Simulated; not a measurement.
Functionals compared on OH on the 1x1 (100) surface of rock-salt TiN (cut with top plane N + Ti), one in a 2x2 cell, started at the site 'bridge N-Ti (span 2.1 Å)', in the program (plane waves, PAW). The structure was relaxed with PBE; the other rows are single points on it, each with its references at the same level. Cutoff 420 eV (500 eV for r2SCAN).

Model: 34-atom slab, 6.5 Å thick at the start under the adsorbate (thin: gaps and levels are the slab's own), 5x5x1 mesh, Fermi-Dirac 0.1 eV, dipole correction, 16 atoms held, the rest relaxed; no symmetry held; no spin, no spin-orbit, no U, no dispersion correction. At the end it is bonded to Ti. In PBE it is, or lies within 0.03 eV of, the lowest of the starts that converged. These notes are the PBE run's. Adsorption energies are against H2O(g) − ½ H2(g). A negative adsorption energy means that the adsorbate is more stable on the surface than in its reference.

| functional | adsorption energy (eV) | work function of the top face (eV) | change of the work function (eV) | rough cost of the single point |
|---|---|---|---|---|
| PBE | -0.79 | 3.48 | 0.66 | – |
| RPBE | ___ | ___ | ___ | roughly 5 core-minutes |
| r2SCAN | -1.09 | 3.45 | 0.73 | about 8 core-minutes (a rough figure) |

Complete the blanks.


- RPBE, adsorption energy (eV): -0.72
- RPBE, work function of the top face (eV): 3.34
- RPBE, change of the work function (eV): 0.71

The program is an electronic-structure code.
